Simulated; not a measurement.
Defect migration in TiO2 (Pbcn): interstitial Li, charge state +1. The step: Li moves alone to another site; the atom moves 2.77 Å along (0.00, 0.23, -0.50) of the unit cell; the moving atom starts with neighbours 2 O at 1.95, 2 O at 1.97, 2 O at 2.01; 2 Ti at 2.49 Å and ends with 2 O at 1.95, 2 O at 1.97, 2 O at 2.01; 2 Ti at 2.49 Å. DFT values are from the program (plane-wave PAW, 420 eV unless said) in a cell of 96 host sites, spin-restricted, static, with no finite-size correction. The charge state is imposed; whether it is stable for some Fermi level was not computed. Sites that were not tried may lie lower. For the PBE band: the program found a first-order saddle point.

| Level | Forward barrier (eV) | Cost of the band or of the saddle's single point |
|---|---|---|
| CHGNet universal potential (has no charge state), its own band | 0.86 | - |
| PBE, the Γ point alone, band relaxed | 1.10 | about 110 core-minutes (a rough figure) |
| PBE, a 2×2×2 k-point mesh shifted by half a step, same geometries | 1.10 | about 7 core-minutes (a rough figure) |
| r2SCAN at 500 eV, the Γ point alone, same geometries | 1.16 | very roughly 2.4 core-minutes |

The program is an electronic-structure code.
